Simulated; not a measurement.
Input and output of a self-consistent single point for CoF2 (Cmm2, 6 atoms in the cell) (unnamed code).

Level of theory: LDA (PW92), default PAW files made with PBE (plane waves; the unnamed code).

```
CELL_PARAMETERS angstrom
      4.62030     0.00000     0.00000
      0.00000     4.62030     0.00000
      0.00000     0.00000     3.18316
ATOMIC_POSITIONS crystal
  Co 0.00000 0.00000 0.01571
  Co 0.50000 0.50000 0.50000
  F  0.30434 0.30434 0.00000
  F  0.69566 0.69566 0.00000
  F  0.19566 0.80434 0.50000
  F  0.80434 0.19566 0.50000
```
Moments meant for the start (each program seeds them in its own way; μB, in the order of the atoms Co Co F F F F): 3.0 3.0 0.0 0.0 0.0 0.0.

Reference input (self-consistent single point, DFT, LDA (PW92), plane waves, default PAW files made with PBE): basis.ecutwfc = 30.9 Ry; kpoints.mp_grid.grid = 5 5 7; hamiltonian.xc = lda; hamiltonian.pseudopotentials = {kind: paw} (the program's default PAW files); magnetization.spin_polarized = true; scf.occupations.method = fermi_dirac; scf.occupations.width = 0.0007 Ry. This run's input differs from it in these lines:

Unnamed-code input:
```diff
@@ -16,3 +16,3 @@
 kpoints:
-  mp_grid: { grid: [5, 5, 7] }
+  mp_grid: { grid: [8, 8, 12] }
 hamiltonian:
@@ -23,3 +23,3 @@
 scf:
-  occupations: { method: fermi_dirac, width: 0.0007 Ry }
+  occupations: { method: methfessel_paxton, width: 0.022 Ry }
 output:
```

Output, abridged:

```
SCF iter   1: F=—  HF=-13307.993204 eV  |F-HF|=—  |Δ(HF+E_count)|=         —  Δρ=4.11e-1 (↑1.33e-1 ↓4.11e-1)  dr2=1.26e2  dr2_m=2.15e1  M=1.269 μB ∫|m|=1.282 μB  β_m=0.30  ethr=3.10e-3  ⟨swp⟩=5.5  Hψ=43828  notcnv=0
Mixer restart at iter 1: flushing history
all-band conjugate gradients solve this SCF's bands
preconditioner: auto → Kerker (q_TF=auto, 2.687 Å⁻¹)
spin=Collinear: Kerker preconditioning applied to the charge; magnetization (m = ρ↑ − ρ↓) channel mixes plain (no charge-response kernel on spin).
   [... lines left out ...]
SCF iter  32: F=-13298.620684 eV  HF=-13298.620684 eV  |F-HF|=1.13e-7  |Δ(HF+E_count)|=  5.13e-10  S|Δr|=    0.00e0  Δρ=1.37e-5 (↑1.13e-6 ↓1.37e-5)  dr2=1.31e-7  dr2_m=2.81e-8  M=6.004 μB ∫|m|=6.024 μB  β_m=0.44  ethr=3.81e-11  ⟨swp⟩=1.7  Hψ=11529  notcnv=0
SCF iter  33: F=-13298.620684 eV  HF=-13298.620684 eV  |F-HF|=5.26e-10  |Δ(HF+E_count)|=   1.22e-9  S|Δr|=    0.00e0  Δρ=1.41e-6 (↑5.38e-7 ↓1.41e-6)  dr2=1.15e-9  dr2_m=2.94e-10  M=6.004 μB ∫|m|=6.024 μB  ethr=3.81e-11  ⟨swp⟩=2.7  Hψ=25927  notcnv=0
SCF 1 converged in 33 iterations: F = -13298.620684 eV  dr2 = 1.15e-9
Stability not checked (fill_not_monotonic)
an eigenvalue changed by more than its tolerance at an iteration that met the thresholds in force, so the SCF went on 1 time …
Magnetization: 6.0041 μB (34.0021 up, 27.9979 down)
Absolute magnetization: 6.0237 μB (∫|ρ↑−ρ↓|, with the PAW one-centre terms)
Spin contamination: 0.0093 ħ² per cell (⟨S²⟩ above its minimum at these occupations)
   [... lines left out ...]
Free energy (F): -13298.620684 eV
Fermi energy:    7.619818 eV
   [... lines left out ...]
  atom   6  F     -0.04039859     0.04039859     0.18803312
--- Stress (GPa, compression-positive) ---
       -6.025575      -0.093574      -0.000000
       -0.093574      -6.025575       0.000000
       -0.000000       0.000000      -8.934189
  P = ⅓ Tr σ = -6.9951 GPa (-69.951 kbar)
  The stress holds the Pulay correction. Without it, at fixed plane waves, as pw.x and ABINIT print it: P = -8.0587 GPa
```

The run converged in 33 iterations. Against the reference run the free energy goes down by 2.4 meV/atom, the pressure goes from -7.18 to -7.00 GPa, the largest force goes from 0.449 to 0.418 eV/Å and the size of the net moment stays at 1.00 μB/atom.

The starting cell comes from a database of computed structures (which also holds hypothetical and non-ambient phases and stackings), without a prior relaxation at this level. Its lattice was rescaled by up to half a per cent. One atom was moved a little off its site on purpose. The magnetic order is ferromagnetic, as set at the start, and the bands are metallic at this level; real CoF2 is an antiferromagnetic insulator. Other states were not searched systematically, and a lower one may exist: the energy stood near -13298.79 eV for several iterations before the run settled at -13298.62 eV. With a pressure of about -7 GPa the cell is away from its equilibrium volume at this level. The unnamed code's pressure includes its estimate of the finite-basis (Pulay) stress. Without the estimate this run gives -8.06 GPa.

Cost on one core of a shared machine: roughly 4 min.
